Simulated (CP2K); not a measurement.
Worked example: self-consistent single point of LiF (P1, 2 atoms in the cell) in CP2K.

Method of the run: PBE, GPW, DZVP-MOLOPT-SR-GTH basis, GTH-PBE potentials (GTH_POTENTIALS) run with CP2K 2026.2.

The change in words: atoms moved at random. Reference geometry:
```yaml
crystal:
  lattice:
    - [2.85393, 0.00000, 0.00000]
    - [1.42696, 2.47157, 0.00000]
    - [1.42696, 0.82386, 2.33022]
  atoms:
    - { symbol: Li, position: [0.00000, 0.00000, 0.00000] }
    - { symbol: F, position: [0.50000, 0.50000, 0.50000] }
```

Reference input (self-consistent single point, DFT PBE, GPW, DZVP-MOLOPT-SR-GTH basis, GTH-PBE potentials (GTH_POTENTIALS)): CUTOFF = 550 Ry; REL_CUTOFF = 50 Ry; KPOINTS/SCHEME = MONKHORST-PACK 9 9 9; XC_FUNCTIONAL = PBE; Li/BASIS_SET = DZVP-MOLOPT-SR-GTH-q3; Li/POTENTIAL = GTH-PBE-q3; F/BASIS_SET = DZVP-MOLOPT-SR-GTH-q7; F/POTENTIAL = GTH-PBE-q7; METHOD = GPW; EPS_DEFAULT = 1e-10; NGRIDS = 5; SCF_GUESS = ATOMIC. This run's input differs from it in these lines:

```diff
@@ -64,4 +64,4 @@
     &COORD
-      Li       0.00000000     0.00000000     0.00000000
-      F        2.85392650     1.64771550     1.16511050
+      Li      -0.00508142     0.01580241    -0.01291408
+      F        2.85900792     1.63191309     1.17802458
     &END COORD
```

Output (repeated stretches shortened):

```
 SCF WAVEFUNCTION OPTIMIZATION

  Step     Update method      Time    Convergence         Total energy    Change
     1 NoMix/Diag. 0.40E+00      -     0.71064664       -31.9266162575 -3.19E+01
     2 Broy./Diag. 0.40E+00      -     0.05567151       -30.5815740636  1.35E+00
     3 Broy./Diag. 0.40E+00      -     0.03690863       -31.5085536687 -9.27E-01
     4 Broy./Diag. 0.40E+00      -     0.04309421       -31.8175090029 -3.09E-01
     5 Broy./Diag. 0.40E+00      -     0.00738551       -31.8092010878  8.31E-03
     6 Broy./Diag. 0.40E+00      -     0.00675238       -31.8545651862 -4.54E-02
   [... 4 lines left out ...]
    11 Broy./Diag. 0.40E+00      -     0.00000254       -31.8508320509 -5.41E-05
    12 Broy./Diag. 0.40E+00      -     0.00000044       -31.8508316424  4.08E-07
    13 Broy./Diag. 0.40E+00      -     0.00000060       -31.8508327551 -1.11E-06
    14 Broy./Diag. 0.40E+00      -     0.00000010       -31.8508327595 -4.41E-09
  *** SCF run converged in    14 steps ***

  Overlap energy of the core charge distribution:               0.00000000000000
  Self energy of the core charge distribution:                -70.65956553727510
  Core Hamiltonian energy:                                     18.61327066125515
  Hartree energy:                                              26.80716355164135
  Exchange-correlation energy:                                 -6.61170143511803

  Total energy:                                               -31.85083275949663

 ENERGY| Total FORCE_EVAL ( QS ) energy [hartree]            -31.850832716272862

 FORCES| Atomic forces [hartree/bohr]
 FORCES|   Atom     x               y               z               |f|
 FORCES|      1  3.59411768E-04 -1.09147070E-03  8.97406578E-04   1.45802046E-03
 FORCES|      2  3.31809179E-04  2.88698733E-04 -1.42140879E-05   4.40052644E-04
 FORCES| Sum     6.91220946E-04 -8.02771968E-04  8.83192490E-04

 STRESS| Analytical stress tensor [bar]
 STRESS|                        x                   y                   z
 STRESS|      x        2.54997298781E+04  -2.07638751938E+02   5.67296511691E+02
 STRESS|      y       -2.07638751938E+02   2.48909713263E+04  -4.97354908165E+02
 STRESS|      z        5.67296511691E+02  -4.97354908165E+02   2.51470946438E+04
 STRESS| 1/3 Trace                                             2.51792652827E+04
```

The run converged in 14 iterations. Against the reference run the free energy hardly moves (within 1 meV/atom), the pressure goes from 2.42 to 2.52 GPa, the largest force goes from 0.000 to 0.075 eV/Å and the gap on the mesh hardly changes (9.002 to 8.999 eV). The forces on the two atoms should be equal and opposite, but their sum is about as large as the forces themselves. This is a numerical error, so the forces are only rough, and the small changes in energy and pressure may be numerical too.

The starting cell comes from a database of computed structures (which also holds hypothetical and non-ambient phases and stackings), without a prior relaxation at this level. Its lattice was rescaled by a random factor within 2.5 % of one. For this run, on top of that: atoms moved at random. Values carry the incompleteness of an atom-centred basis.

Cost on one core of a shared machine: roughly 60 s.
